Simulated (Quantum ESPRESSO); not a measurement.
Quantum ESPRESSO run on K2Se (Fm-3m, 3 atoms in the cell): dielectric-response calculation.

Level of theory: LDA (PZ), GBRV 1.5 ultrasoft (LDA) pseudopotentials (plane waves; Quantum ESPRESSO).

```yaml
crystal:
  lattice:
    - [0.00000, 3.85514, 3.85514]
    - [3.85514, 0.00000, 3.85514]
    - [3.85514, 3.85514, 0.00000]
  atoms:
    - { symbol: K, position: [0.25000, 0.25000, 0.25000] }
    - { symbol: K, position: [0.75000, 0.75000, 0.75000] }
    - { symbol: Se, position: [0.00000, 0.00000, 0.00000] }
```

Reference input (self-consistent single point, DFT, LDA (PZ), plane waves, GBRV 1.5 ultrasoft (LDA) pseudopotentials): ecutwfc = 40 Ry; ecutrho = 200 Ry; occupations = smearing; smearing = fermi-dirac; degauss = 0.000734986 Ry; potentials = {K: k_lda_v1.4.uspp.F.UPF, Se: se_lda_v1.uspp.F.UPF}; K_POINTS = automatic 3 3 3 0 0 0; conv_thr = 1e-09 Ry; mixing_beta = 0.5. This run's input differs from it in these lines:

```diff
@@ -12,7 +12,6 @@
  ntyp = 2
- ecutwfc = 40
- ecutrho = 200
- occupations = 'smearing'
- smearing = 'fermi-dirac'
- degauss = 0.000734986
+ ecutwfc = 24
+ ecutrho = 120
+ occupations = 'fixed'
+ nbnd = 20
 /
```

Step 2 (ph.x):

```fortran
phonons at the zone centre
&INPUTPH
 prefix = 'run'
 outdir = './tmp/'
 tr2_ph = 1.0d-14
 trans = .false.
 epsil = .true.
 zeu = .true.
/
0.0 0.0 0.0
```

Output, abridged:

Output of step 1:

```
     Self-consistent Calculation

     iteration #  1     ecut=    24.00 Ry     beta= 0.50

     total energy              =    -157.15190440 Ry
     estimated scf accuracy    <       0.46866463 Ry

     iteration #  2     ecut=    24.00 Ry     beta= 0.50

     total energy              =    -157.27732804 Ry
     estimated scf accuracy    <       0.05428941 Ry

     iteration #  3     ecut=    24.00 Ry     beta= 0.50

     total energy              =    -157.28886414 Ry
     estimated scf accuracy    <       0.00406739 Ry

   [... 5 blocks of this kind left out ...]

     iteration #  9     ecut=    24.00 Ry     beta= 0.50

     total energy              =    -157.28956965 Ry
     estimated scf accuracy    <          5.9E-09 Ry

     iteration # 10     ecut=    24.00 Ry     beta= 0.50
     End of self-consistent calculation

     highest occupied, lowest unoccupied level (ev):     1.9673    3.8311

!    total energy              =    -157.28956965 Ry
     estimated scf accuracy    <          9.3E-11 Ry

     convergence has been achieved in  10 iterations

     Forces acting on atoms (cartesian axes, Ry/au):

     atom    1 type  1   force =    -0.00000000    0.00000000    0.00000000
   [... zero for the other atoms too ...]

     Total force =     0.000000     Total SCF correction =     0.000000

          total   stress  (Ry/bohr**3)                   (kbar)     P=      -28.94
  -0.00019670   0.00000000   0.00000000          -28.94        0.00        0.00
   0.00000000  -0.00019670   0.00000000            0.00      -28.94        0.00
   0.00000000   0.00000000  -0.00019670            0.00        0.00      -28.94

   JOB DONE.
```

Output of step 2:

```
     Reading xml data from directory:

     ./tmp/run.save/

     G-vector sticks info
     --------------------
     sticks:   dense  smooth     PW     G-vecs:    dense   smooth      PW
     Sum         871     703    199                17153    12339    1917

     Reading collected, re-writing distributed wavefunctions in ./tmp/

     Number and degeneracy of irreps per q-point
       N         xq(1)         xq(2)         xq(3)   N irreps
       1   0.000000000   0.000000000   0.000000000       3
        3   3   3

     Calculation of q =    0.0000000   0.0000000   0.0000000

     phonons at the zone centre

     bravais-lattice index     =            0
     lattice parameter (alat)  =      10.3028  a.u.
     unit-cell volume          =     773.2953 (a.u.)^3
     number of atoms/cell      =            3
     number of atomic types    =            2
     kinetic-energy cut-off    =      24.0000  Ry
     charge density cut-off    =     120.0000  Ry
     convergence threshold     =      1.0E-14
     beta                      =       0.7000
     number of iterations used =            4
     Exchange-correlation= PZ
   [... lines left out ...]
                                                       1.500   1.500

     ./se_lda_v1.uspp.F.UPF
     Pseudo is Ultrasoft + core correction, Zval =  6.0
     Using radial grid of  877 points,  6 beta functions with:
     Q(r) pseudized with  8 coefficients,  rinner =    1.300   1.300   1.300
                                                       1.300   1.300

     Mode symmetry, O_h (m-3m)  point group:

     Electric field:
     Dielectric constant
     Born effective charges as d Force / d E

     Atomic displacements:
     There are    3 irreducible representations

     Representation     1      3 modes -  To be done

     Representation     2      3 modes -  To be done

     Representation     3      3 modes -  To be done
     Electric Fields Calculation

      iter #   1   av.it.:   8.5
      thresh= 1.000E-02 alpha_mix =  0.700 |ddv_scf|^2 =  6.205E-07

      iter #   2   av.it.:  16.2
      thresh= 7.877E-05 alpha_mix =  0.700 |ddv_scf|^2 =  8.017E-08

   [... 3 blocks of this kind left out ...]

      iter #   6   av.it.:  15.9
      thresh= 1.538E-07 alpha_mix =  0.700 |ddv_scf|^2 =  3.507E-15

     End of electric fields calculation
          Dielectric constant in cartesian axis

          (       3.828548381      -0.000000000      -0.000000000 )
          (      -0.000000000       3.828548381       0.000000000 )
          (      -0.000000000       0.000000000       3.828548381 )

          Effective charges (d Force / dE) in cartesian axis without acoustic sum rule applied (asr)

           atom    1  K     Mean Z*:        0.95635
      Ex  (        0.95635       -0.00000       -0.00000 )
      Ey  (        0.00000        0.95635       -0.00000 )
      Ez  (       -0.00000        0.00000        0.95635 )
           atom    2  K     Mean Z*:        0.95635
      Ex  (        0.95635        0.00000       -0.00000 )
      Ey  (        0.00000        0.95635       -0.00000 )
      Ez  (       -0.00000       -0.00000        0.95635 )
           atom    3  Se    Mean Z*:       -1.96989
      Ex  (       -1.96989        0.00000        0.00000 )
      Ey  (        0.00000       -1.96989        0.00000 )
      Ez  (        0.00000        0.00000       -1.96989 )

          Effective charges Sum: Mean:       -0.05720
             -0.05720        0.00000        0.00000
              0.00000       -0.05720        0.00000
              0.00000        0.00000       -0.05720

          Effective charges (d Force / dE) in cartesian axis with asr applied:
           atom    1  K     Mean Z*:        0.97541
      E*x (        0.97541       -0.00000       -0.00000 )
      E*y (       -0.00000        0.97541       -0.00000 )
      E*z (       -0.00000        0.00000        0.97541 )
           atom    2  K     Mean Z*:        0.97541
      E*x (        0.97541        0.00000       -0.00000 )
      E*y (       -0.00000        0.97541       -0.00000 )
      E*z (       -0.00000       -0.00000        0.97541 )
           atom    3  Se    Mean Z*:       -1.95082
      E*x (       -1.95082        0.00000        0.00000 )
      E*y (        0.00000       -1.95082        0.00000 )
      E*z (        0.00000        0.00000       -1.95082 )
   JOB DONE.
```

The run converged in 10 iterations. 

Summary of the result:
* **Free energy E − TS**: -2140.0336 eV
* **Top of the valence band (on the code's own zero)**: 1.97 eV
* **Gap on the k-point mesh**: 1.86 eV
* **Pressure**: -2.89 GPa
* **ε∞ at this k-point mesh, which may be far from converged in small-gap cells (xx, yy, zz)**: 3.83, 3.83, 3.83
* **Born charges at this mesh (mean of the diagonal, e)**: K 0.98, K 0.98, Se -1.95

The starting cell comes from a database of computed structures (which also holds hypothetical and non-ambient phases and stackings), without a prior relaxation at this level. Its lattice was rescaled by up to half a per cent.
